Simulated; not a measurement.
Step 1 of the relaxation of O interstitial started as a split pair with O in beta Ga2O3, charge +1: positions (Å) and forces (eV/Å). Level of theory: PBE, PAW (plane waves to 420 eV). 2×2×2 shifted k-points, spin-polarised from a moment of 1 μB. The relaxation began from the geometry relaxed at the charge before, with small random moves. Other starts of this defect can end lower.

```
121
Lattice="12.4550 0.0000 0.0019 0.0000 9.2503 0.0000 -2.7845 0.0000 11.4200" Properties=species:S:1:pos:R:3:forces:R:3 pbc="T T T"
Ga     0.2798    -0.2661     4.6606    0.8193   -0.3189    0.0530
Ga     1.5494     1.5391     1.7946    0.2379    0.0776   -0.2656
Ga     3.3214    -0.0032     3.8907    0.0972    0.0068   -0.0088
Ga     4.8224     1.5426     1.1812    0.1125    0.0514   -0.1833
Ga     6.1934     1.5512     4.5464    0.0138   -0.1697   -0.0731
Ga     7.7626    -0.0199     1.7568   -0.2570    0.0367    0.0845
Ga     9.3435     1.5847     3.9158   -0.8148   -0.5927   -0.0502
Ga    11.0167     0.0263     1.1457   -0.2931   -1.2521    0.3334
O      1.9094    -0.0072     0.6136   -0.0451    0.1103    0.1787
O      1.3901     0.0053     3.1711   -0.0565   -0.2764    0.3831
O      3.4615     1.5441     2.4840   -0.0237   -0.0966    0.0890
O      2.9390     1.5346     5.0813   -0.0739   -0.0470   -0.0294
O      5.8164    -0.0003     1.4672    0.0271    0.0136    0.0283
O      5.2271    -0.0112     4.2465    0.1143    0.0312    0.0248
O      8.1000     1.5448     0.6096    0.0644   -0.0378    0.1610
O      7.5464     1.5416     3.2044   -0.0286    0.0999    0.0375
O      9.6260    -0.0515     2.4832    0.6268    0.2316   -0.5846
O      9.2170     0.0310     5.0645    0.1831    0.0661    0.3318
O     12.0697     1.5104     1.3097    0.1699    0.6358    0.3013
Ga    -1.3874     0.0042    10.2588   -0.0338   -0.2153   -0.0540
Ga     0.1685     1.5250     7.5149    0.3727    0.3976    0.4861
Ga     1.9037     0.0016     9.6516    0.0915   -0.0641    0.0076
Ga     3.4101     1.5443     6.8815    0.0878   -0.0676    0.1365
Ga     4.8503     1.5396    10.2371   -0.0030    0.0836   -0.1086
Ga     6.3682     0.0012     7.4900    0.0442   -0.0403    0.0497
Ga     8.1216     1.5422     9.6254   -0.1506    0.0646   -0.1798
Ga     9.7052     0.0288     6.8744   -0.6132   -0.3490    0.1236
O     -2.3882     1.5378     9.9444    0.0110    0.1077   -0.0016
O      0.6741    -0.0817     6.4883   -0.2399    0.2606   -0.9789
O     -0.0193    -0.0008     8.9619   -0.0675    0.0722   -0.0547
O      2.0734     1.5505     8.2369   -0.0054    0.0206   -0.2396
O      1.5574     1.5438    10.8035    0.0285    0.0205    0.1961
O      4.4165    -0.0051     7.1569   -0.0156    0.0953    0.0215
O      3.8539     0.0014     9.9577   -0.1122   -0.0416   -0.0466
O      6.7199     1.5466     6.3232   -0.0240   -0.0273   -0.0088
O      6.2013     1.5451     8.9141    0.0356   -0.0300   -0.0245
O      8.2951     0.0052     8.1951    0.2831    0.0648   -0.2764
O      7.7500    -0.0043    10.7814   -0.0188    0.0255   -0.0216
O     10.6731     1.5889     7.2176    0.4398   -0.7435    0.0371
Ga     0.1108     3.1513     4.6310    0.9688   -0.1727   -0.7420
Ga     1.5311     4.6219     1.8000    0.0536    0.0411   -0.0864
Ga     3.2900     3.0774     3.9139    0.1735    0.1697    0.0052
Ga     4.8111     4.6281     1.1872   -0.0298    0.1536    0.0623
Ga     6.2326     4.6342     4.5280   -0.1904    0.0181    0.1686
Ga     7.7439     3.1149     1.7423   -0.3019   -0.1196   -0.2035
Ga     9.4920     4.6043     3.9020    0.2732    0.6389    0.0501
Ga    11.0256     3.0662     1.1995    0.1298    0.5760   -0.8782
O     -0.9766     4.5693     4.3192   -0.5659    0.6475   -0.2648
O      1.9025     3.0869     0.6226   -0.1498   -0.1187    0.0556
O      1.4090     3.0848     3.2104   -0.7273   -0.1982    0.3907
O      3.4505     4.6201     2.4968    0.0103    0.0485    0.0066
O      2.9063     4.6213     5.0882    0.0265   -0.0138    0.0924
O      5.8132     3.0960     1.4723    0.0234   -0.1661    0.0088
O      5.2195     3.0933     4.2526    0.0142    0.0914   -0.0248
O      8.0871     4.6585     0.5934    0.0633   -0.0596    0.3038
O      7.5835     4.6460     3.2186    0.1088   -0.0561   -0.0736
O      9.6000     3.1454     2.4056   -0.0046    0.1072    0.2610
O      9.0897     3.1040     5.0847    0.3602   -0.0915    0.5003
O     12.0376     4.6192     1.4765   -0.0539   -0.2361    0.0656
Ga    -1.3867     3.0827    10.2537   -0.0223    0.1353    0.0360
Ga     0.1498     4.6323     7.5483    0.0035    0.2438    0.2136
Ga     1.9041     3.0895     9.6484    0.0721    0.0008   -0.0030
Ga     3.4070     4.6288     6.8842   -0.0521   -0.0517    0.0384
Ga     4.8455     4.6347    10.2303    0.0521   -0.1055   -0.1932
Ga     6.3658     3.0884     7.4984    0.0474   -0.0566    0.0500
Ga     8.1191     4.6201     9.6174    0.0440    0.0789   -0.0121
Ga     9.6907     3.0813     6.8907   -0.9314    0.8437   -0.0764
O     -2.3978     4.6239     9.9588    0.1519   -0.0466    0.0305
O      0.5615     3.1537     6.3930    0.1071   -0.5367    0.5383
O     -0.0093     3.0929     8.9640   -0.0855   -0.0751   -0.1693
O      2.0759     4.6445     8.2403    0.0249   -0.0564   -0.1065
O      1.5541     4.6283    10.8187    0.0117    0.0313   -0.0920
O      4.4200     3.0878     7.1612   -0.0634   -0.0186    0.0165
O      3.8545     3.0860     9.9554   -0.0389    0.0183   -0.0176
O      6.7185     4.6292     6.3297   -0.0274   -0.0173   -0.1976
O      6.2093     4.6329     8.9125   -0.0756    0.0006    0.0142
O      8.2876     3.0838     8.1947    0.2159   -0.0375   -0.1993
O      7.7478     3.0900    10.7808    0.1926   -0.1600    0.5219
O     10.6599     4.6308     7.1808    0.0247   -0.0101   -0.0173
Ga     0.0099     6.1259     4.5627    0.2495   -0.7076    0.0876
Ga     1.5361     7.6992     1.7742    0.0504    0.0072   -0.0460
Ga     3.2719     6.1655     3.9289    0.0706   -0.0557   -0.0908
Ga     4.8169     7.7099     1.1851    0.0863   -0.0874   -0.0481
Ga     6.2471     7.6996     4.5272   -0.0018    0.0266    0.0259
Ga     7.7597     6.1708     1.8044   -0.0380    0.1657   -0.0542
Ga     9.5807     7.7311     3.8781   -0.4993   -0.2266    0.1374
Ga    11.0475     6.1718     1.1665    0.0639   -0.0568   -0.1114
O     -0.9396     7.6614     4.2814   -0.0885    0.4189   -0.1143
O      1.8880     6.1631     0.6291   -0.0541   -0.0628   -0.0893
O      1.3694     6.1517     3.2248   -0.1608    0.0703    0.1139
O      3.4609     7.6883     2.4952   -0.1730    0.1235    0.0862
O      2.8806     7.7281     5.0868   -0.0655   -0.0079   -0.0113
O      5.8189     6.1683     1.4777   -0.0638    0.0024    0.0089
O      5.2099     6.1708     4.2567    0.1040   -0.0053    0.0274
O      8.0987     7.6982     0.6107    0.0353   -0.0371   -0.0587
O      7.6027     7.7041     3.2208   -0.0052   -0.0446   -0.0012
O      9.6967     6.1778     2.4868   -0.0192   -0.1216    0.1157
O      9.1980     6.1869     5.0723    0.1183   -0.0978   -0.0524
O     12.0539     7.7112     1.4565   -0.3313    0.3849    0.0022
Ga    -1.3973     6.1697    10.2572   -0.0839   -0.1145    0.0662
Ga     0.1462     7.6867     7.5781    0.0173   -0.4286    0.3217
Ga     1.9211     6.1629     9.6478   -0.0595    0.0727    0.0282
Ga     3.3974     7.7129     6.8903    0.0197   -0.0481   -0.0065
Ga     4.8467     7.7082    10.2339    0.0700    0.0384   -0.0080
Ga     6.3626     6.1664     7.4915    0.0860    0.1172    0.0581
Ga     8.1213     7.7057     9.6137    0.0129   -0.0598   -0.0927
Ga     9.6617     6.1764     6.8783   -0.1338    0.0120   -0.0667
O     -2.3915     7.7079     9.9508    0.0627    0.1460    0.0288
O      0.5051     6.1645     6.3611   -0.0265    0.0339   -0.0498
O     -0.0291     6.1654     8.9570    0.0648    0.0051   -0.0608
O      2.0795     7.6845     8.2499    0.0445   -0.0264    0.0422
O      1.5460     7.7097    10.8162    0.0405   -0.0489   -0.0335
O      4.4180     6.1669     7.1485   -0.0513    0.1232    0.0040
O      3.8559     6.1700     9.9437   -0.0679    0.0336   -0.0367
O      6.7329     7.7074     6.3231   -0.0663    0.0273   -0.0407
O      6.2011     7.7083     8.9104    0.0522   -0.0046    0.0322
O      8.2980     6.1741     8.1920   -0.0410   -0.0264   -0.0200
O      7.7721     6.1634    10.7921    0.0223    0.0567   -0.0056
O     10.6738     7.7174     7.1696    0.0177    0.2133   -0.0334
O     -1.2555     1.8639     3.6172    0.6907   -0.3485    0.7273
O     -0.5906     1.3357     4.8548   -0.7654    0.8931   -0.7295
```

The cell's energy here lies 0.72 eV above the relaxed end, reached after 10 steps.
